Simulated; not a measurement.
## C, response to strain

The parent structure is C in the diamond structure (space group Fd-3m, No. 227).

```xyz
2
Lattice="0.0000 1.7858 1.7858 1.7858 0.0000 1.7858 1.7858 1.7858 0.0000" Properties=species:S:1:pos:R:3 pbc="T T T"
C      0.0000     0.0000     0.0000
C      0.8929     0.8929     0.8929
```

Cartesian axes are those of the cell as printed.

Strains are applied to the cell and any free atomic positions relax; under biaxial strain the out-of-plane vector relaxes too.

Computed with PBE (plane waves to 420 eV, PAW, no spin-orbit coupling).

Notes on the quantities. energy relative to the base: free energy F; pressure: mean of the normal stresses, compression positive.

| case | out-of-plane strain | gap character | energy relative to the base | pressure |
|---|---|---|---|---|
| base | – | – | 0 meV/atom | 0.00 GPa |
| biaxial strain −2.50 %, plane normal [111], relaxed out of plane | +0.28 % | indirect, Γ → F–Γ (25 % along) | +29 meV/atom | 23.03 GPa |
| biaxial strain −2.08 %, plane normal [111], relaxed out of plane | +0.23 % | indirect, Γ → F–Γ (25 % along) | +20 meV/atom | 18.79 GPa |
| biaxial strain −1.67 %, plane normal [111], relaxed out of plane | +0.18 % | indirect, Γ → k = (0, 3/8, -3/8) in the run's primitive reciprocal basis | +13 meV/atom | 14.81 GPa |
| biaxial strain −0.83 %, plane normal [111], relaxed out of plane | +0.09 % | indirect, Γ → F–Γ (25 % along) | +3.1 meV/atom | 7.08 GPa |
| biaxial strain −0.42 %, plane normal [111], relaxed out of plane | +0.04 % | indirect, Γ → F–Γ (25 % along) | +0.8 meV/atom | 3.52 GPa |
| biaxial strain +0.42 %, plane normal [111], relaxed out of plane | -0.04 % | indirect, Γ → F–Γ (25 % along) | +0.8 meV/atom | -3.38 GPa |
| biaxial strain +1.67 %, plane normal [111], relaxed out of plane | -0.17 % | indirect, Γ → F–Γ (26 % along) | +12 meV/atom | -12.68 GPa |
| biaxial strain +2.08 %, plane normal [111], relaxed out of plane | -0.21 % | indirect, Γ → F–Γ (26 % along) | +18 meV/atom | -15.49 GPa |
| biaxial strain +2.50 %, plane normal [111], relaxed out of plane | -0.24 % | indirect, Γ → F–Γ (26 % along) | +26 meV/atom | -18.26 GPa |

No phonon test of stability was made. Labels are those of the standard path for the cell's own space group.

The program is a quantum-chemistry and plane-wave code.
